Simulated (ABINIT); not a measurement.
## A self-consistent single point of K (Im-3m, 1 atom in the cell) with ABINIT

Computed with PBEsol, norm-conserving pseudopotentials (PseudoDojo nc-sr-04 PBEsol standard) (plane waves; ABINIT).

Input as run:

```
# K, PseudoDojo nc-sr-04 PBEsol standard
pp_dirpath "./"
pseudos "K.upf"
acell 4.6723109765 4.6723109765 4.6723109765 Angstrom
rprim
        -0.5773502692    0.5773502692    0.5773502692
         0.5773502692   -0.5773502692    0.5773502692
         0.5773502692    0.5773502692   -0.5773502692
natom 1
ntypat 1
znucl 19
typat 1
xred    0.0000000000    0.0000000000    0.0000000000
ecut 37 Ha
ixc -116133
occopt 6
tsmear 0.00999582
nband 10
kptopt 1
ngkpt 6 6 6
nshiftk 1
shiftk 0 0 0
nstep 60
tolvrs 1.0e-10
prtwf 0
prtden 0
enunit 1
```

Log, with long lists cut:

```
 Symmetries : space group Im -3 m (#229); Bravais cI (body-center cubic)

 -outvars: echo values of preprocessed input variables --------
            acell      8.8293881533E+00  8.8293881533E+00  8.8293881533E+00 Bohr
             ecut      3.70000000E+01 Hartree
           enunit           1
              ixc     -116133
         kptrlatt        6    0    0      0    6    0      0    0    6
          kptrlen      5.29763289E+01
            natom           1
            nband          10
            ngfft          50      50      50
             nkpt          16
            nstep          60
             nsym          48
           ntypat           1
           occopt           6
            rprim     -5.7735026920E-01  5.7735026920E-01  5.7735026920E-01
                       5.7735026920E-01 -5.7735026920E-01  5.7735026920E-01
                       5.7735026920E-01  5.7735026920E-01 -5.7735026920E-01
          spgroup         229
           tolvrs      1.00000000E-10
           tsmear      9.99582000E-03 Hartree
            typat      1
            znucl       19.00000

== DATASET  1 ==================================================================

 Real(R)+Recip(G) space primitive vectors, cartesian coordinates (Bohr,Bohr^-1):
 R(1)= -5.0976496  5.0976496  5.0976496  G(1)=  0.0000000  0.0980844  0.0980844
 R(2)=  5.0976496 -5.0976496  5.0976496  G(2)=  0.0980844  0.0000000  0.0980844
 R(3)=  5.0976496  5.0976496 -5.0976496  G(3)=  0.0980844  0.0980844  0.0000000
 Unit cell volume ucvol=  5.2987074E+02 bohr^3
 Angles (23,13,12)=  1.09471221E+02  1.09471221E+02  1.09471221E+02 degrees

 getcut: wavevector=  0.0000  0.0000  0.0000  ngfft=  50  50  50
         ecut(hartree)=     37.000   => boxcut(ratio)=   2.06894

12 -116133 2 -1 2250                          pspcod,pspxc,lmax,lloc,mmax
     nproj     2     2     2

   7.49239076E+01                                ecore*ucvol(ha*bohr**3)

_setup2: Arith. and geom. avg. npw (full set) are    5699.644    5699.634

--- !BeginCycle
solver: {iscf: 7, nstep: 60, nline: 4, wfoptalg: 0, }
tolerances: {tolvrs: 1.00E-10, }
...

     iter   Etot(hartree)      deltaE(h)  residm     vres2
 ETOT  1  -29.988874172164    -2.999E+01 4.326E-02 1.167E+00
 ETOT  2  -29.996125489382    -7.251E-03 7.114E-03 1.540E-01
 ETOT  3  -29.996141336460    -1.585E-05 1.087E-03 5.438E-03
 ETOT  4  -29.996142297743    -9.613E-07 7.825E-04 8.871E-05
 ETOT  5  -29.996142300123    -2.380E-09 1.613E-04 1.334E-05
 ETOT  6  -29.996142300409    -2.858E-10 7.625E-04 2.044E-07
 ETOT  7  -29.996142300405     3.443E-12 1.821E-04 1.349E-08
 ETOT  8  -29.996142300405     7.816E-14 4.327E-04 9.320E-10
 ETOT  9  -29.996142300406    -7.887E-13 1.607E-04 2.568E-12

 At SCF step    9       vres2   =  2.57E-12 < tolvrs=  1.00E-10 =>converged.

 Cartesian components of stress tensor (hartree/bohr^3)
  sigma(1 1)=  9.94609108E-06  sigma(3 2)=  0.00000000E+00
  sigma(2 2)=  9.94609108E-06  sigma(3 1)=  0.00000000E+00
  sigma(3 3)=  9.94609108E-06  sigma(2 1)=  0.00000000E+00

 ----iterations are completed or convergence reached----

 reduced coordinates (array xred) for    1 atoms
       0.000000000000      0.000000000000      0.000000000000
 cartesian forces (eV/Angstrom) at end:
    1     -0.00000000000000    -0.00000000000000    -0.00000000000000
 frms,max,avg= 0.0000000E+00 0.0000000E+00   0.000E+00  0.000E+00  0.000E+00 e/A
 length scales=  8.829388153260  8.829388153260  8.829388153260 bohr
              =  4.672310976500  4.672310976500  4.672310976500 angstroms
 Fermi (or HOMO) energy (eV) =   1.08102   Average Vxc (eV)=  -5.57774
 Eigenvalues (   eV  ) for nkpt=  16  k points:
 kpt#   1, nband= 10, wtk=  0.00463, kpt=  0.0000  0.0000  0.0000 (reduced coord)
 -30.97122  -14.48585  -14.48585  -14.48585   -0.99609    5.29198    5.29198    5.29198
   6.16107    6.16107
 prteigrs : prtvol=0 or 1, do not print more k-points.

--- !EnergyTerms
comment             : Components of total free energy in Hartree
kinetic             :  1.02047630538855E+01
hartree             :  9.74761781775087E+00
xc                  : -6.28110158127177E+00
Ewald energy        : -1.44565599330255E+01
psp_core            :  1.41400349080415E-01
local_psp           : -3.36163531271702E+01
non_local_psp       :  4.26453213667138E+00
internal            : -2.99957012840793E+01
'-kT*entropy'       : -4.41016326665118E-04
total_energy        : -2.99961423004060E+01
total_energy_eV     : -8.16236542455530E+02
band_energy         : -5.46403014667429E+00
...

-Cartesian components of stress tensor (GPa)         [Pressure= -2.9262E-01 GPa]
- sigma(1 1)=  2.92624053E-01  sigma(3 2)=  0.00000000E+00
- sigma(2 2)=  2.92624053E-01  sigma(3 1)=  0.00000000E+00
- sigma(3 3)=  2.92624053E-01  sigma(2 1)=  0.00000000E+00

 Calculation completed.
```

The run converged in 9 iterations.

The starting cell comes from a database of computed structures (which also holds hypothetical and non-ambient phases and stackings), without a prior relaxation at this level.
